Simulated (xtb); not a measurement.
xtb 6.7.1, GFN2-xTB: Cu(F)(acac)(OH2)2 (CC1=CC(C)=[O]->[Cu](<-[OH2])(<-[OH2])([F])[O]1), charge 0, multiplicity 2, 22 atoms. The geometry is a generated start, not checked to be a minimum at this level.

```json
{
  "run_flags": "--grad",
  "method": "GFN2-xTB",
  "--acc": "1 (default)",
  "--etemp (K)": "300 (default)",
  "basis_functions": "61",
  "valence_electrons": "73"
}
```

```xyz
22

Cu     1.2030    -1.0207     0.1259
F      2.5004    -1.9985     0.9271
C     -1.5610     0.7768    -2.4054
C     -0.7945     0.4285    -1.1513
C     -1.1544     1.0561     0.0373
C     -0.5409     0.8320     1.2757
C     -1.0645     1.6058     2.4645
O      0.4101     0.0449     1.5093
O      0.1292    -0.4240    -1.2928
H     -2.3122     1.5366    -2.2194
H     -0.8623     1.1272    -3.1622
H     -2.0380    -0.1236    -2.7878
H     -1.9648     1.7654     0.0012
H     -0.2447     2.1660     2.9091
H     -1.8651     2.2828     2.1867
H     -1.4220     0.9007     3.2122
O      0.1709    -3.1639     0.2010
H      0.7158    -3.3820     0.9665
H      0.5889    -3.5842    -0.5551
O      3.1354     0.0299    -0.7381
H      3.3223    -0.5253    -1.5018
H      3.6485    -0.3308    -0.0026
```

Charge 0 and multiplicity 2 are set for this test and not shown to be the ground state. GFN-xTB has no spin term: --uhf 1 sets the occupations alone.

One run each on 1 thread. Values of broydamp tried: 0.02, 0.05, 0.1, 0.2, 0.4 (default), 0.6, 0.8, 1.

Task: Predict the course of the SCC iterations along this series.

Result: Fewest SCC iterations, within one of each other: 0.2 with 15, 0.4 (default) with 14, 0.6 with 14, 0.8 with 14. The count rises to 23 at 0.02. All converge to one solution.

```csv
broydamp,SCC iterations,end
0.02,23,same solution
0.05,21,same solution
0.1,18,same solution
0.2,15,same solution
0.4 (default),14,same solution
0.6,14,same solution
0.8,14,same solution
1,16,same solution
```
